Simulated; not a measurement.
## MgI2: response to strain

Base system: MgI2 in the CdI2 type structure (space group P-3m1, No. 164; a = 4.0597 Å, c = 6.5802 Å; layered, stacked along the Cartesian z axis). Axes: x lies along a and z along c of the hexagonal cell.

Strains are applied to the cell and any free atomic positions relax.

Level of theory: Kohn–Sham DFT with the PBEsol-D3(BJ) functional, run with PAW and 420 eV plane waves, spin-orbit coupling left out.

Notes on the quantities. energy relative to the base: free energy F.

| case | hole mass | band gap | smallest direct gap | energy relative to the base |
|---|---|---|---|---|
| base | 0.19 mₑ along c, 2.5 mₑ across (at Γ) | 3.34 eV | 3.69 eV | 0 meV/atom |
| uniaxial strain ε_zz = −3.00 % | 0.18 mₑ along z, 1.9 mₑ across (at Γ) | 3.17 eV | 3.55 eV | +3.4 meV/atom |
| uniaxial strain ε_zz = −2.50 % | 0.19 mₑ along z, 2.0 mₑ across (at Γ) | 3.19 eV | 3.58 eV | +2.3 meV/atom |
| uniaxial strain ε_zz = −2.00 % | 0.19 mₑ along z, 2.1 mₑ across (at Γ) | 3.22 eV | 3.60 eV | +1.4 meV/atom |
| uniaxial strain ε_zz = −1.50 % | 0.19 mₑ along z, 2.2 mₑ across (at Γ) | 3.25 eV | 3.62 eV | +0.8 meV/atom |
| uniaxial strain ε_zz = −1.00 % | 0.19 mₑ along z, 2.3 mₑ across (at Γ) | 3.28 eV | 3.64 eV | +0.3 meV/atom |
| uniaxial strain ε_zz = +0.50 % | 0.19 mₑ along z, 2.6 mₑ across (at Γ) | 3.36 eV | 3.71 eV | +0.1 meV/atom |
| uniaxial strain ε_zz = +1.00 % | 0.20 mₑ along z, 2.8 mₑ across (at Γ) | 3.39 eV | 3.73 eV | +0.3 meV/atom |
| uniaxial strain ε_zz = +2.00 % | – | 3.45 eV | 3.77 eV | +1.2 meV/atom |
| uniaxial strain ε_zz = +2.50 % | – | 3.46 eV | 3.78 eV | +1.8 meV/atom |

With I present, leaving out spin-orbit coupling can change the band edges. Masses are band curvatures over ±0.01 Å⁻¹ around the edge. Whether these cells are dynamically stable was not tested.
